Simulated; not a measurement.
Take TiO$_{2}$ in the anatase structure (space group I4_1/amd, No. 141; a = 3.7984 Å, c = 9.7038 Å) as the base. Axes: x, y, z lie along a, b, c of the conventional cell.

(Cell as relaxed with PBE.)

Levels (PAW, earlier PAW set): PBE (420 eV, no spin-orbit coupling); PBEsol (420 eV, no spin-orbit coupling).

Each level relaxes its own structure.

```
base                      PBE    PBEsol
-------------------  --------  --------
volume per atom      11.67 Å³  11.32 Å³
lattice parameter a  379.8 pm  377.0 pm
band gap              2.13 eV   2.11 eV
```

Now apply this change: tensor shear ε_xy = −3.20 % (engineering shear γ = -0.0640), atoms relaxed at fixed cell.

```csv
quantity,PBE,PBEsol
"stress (xx, yy, zz, yz, xz, xy; compression positive)","(0.05, 0.05, 0.15, 0.00, 0.00, 3.82) GPa","(0.04, 0.04, 0.16, 0.00, 0.00, 3.88) GPa"
band gap,2.09 eV,2.07 eV
smallest direct gap,2.30 eV,2.31 eV
shortest interatomic distance,194.7 pm,193.0 pm
```

PBE's band gap lies 0.02 eV above PBEsol's; PBE's smallest direct gap lies 0.01 eV below PBEsol's; PBE's shortest interatomic distance lies 1.76 pm above PBEsol's (0.9 %). Neither level is exact; PBEsol is the comparison here, not a measurement.

The cells carry an imposed strain or load. Whether these cells are dynamically stable was not tested. The final runs are not spin-polarised.
